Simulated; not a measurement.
Band offsets of SrZrO3 less SrTiO3 at a (001) junction, both in the cubic perovskite type (SrZrO3 held in this type, which need not be the stable form; untilted and non-polar, as the cell's symmetry holds it, where a distortion can lie lower) on the lattice of SrTiO3 strained by +2 %, plain interfaces, from a 4/4 superlattice relaxed at PBE. Every level ran on that geometry; hybrids on coarser meshes.

Methods: PBE (plane waves to 420 eV, PAW); HSE06 (plane waves to 420 eV, PAW). Geometries and values that name no level are of the first. Scalar-relativistic, without spin–orbit coupling; the runs are not spin-polarised; PBE gaps are too small against experiment. Its k-point mesh 6×6×1, Fermi–Dirac width 0.01 eV. HSE06 ran on meshes of its own (5×5×5, 4×4×1); its edges and gaps are taken over the mesh and over extra points off it, mostly where PBE has its edges.

```json
[
 {"level": "PBE", "valence offset (eV)": "-0.15", "conduction offset (eV)": "–", "alignment": "–"},
 {"level": "HSE06 edges, PBE line-up", "valence offset (eV)": "(withheld)", "conduction offset (eV)": "(withheld)", "alignment": "(withheld)"},
 {"level": "HSE06", "valence offset (eV)": "(withheld)", "conduction offset (eV)": "(withheld)", "alignment": "–"}
]
```

**Question.** Complete the blanks.

**Answer.** 
- HSE06 edges, PBE line-up, valence offset (eV): -0.18
- HSE06 edges, PBE line-up, conduction offset (eV): +1.48
- HSE06 edges, PBE line-up, alignment: type I
- HSE06, valence offset (eV): -0.14
- HSE06, conduction offset (eV): +1.52

Against the last row, PBE's valence offset differs by -0.01 eV (PBE less that row).
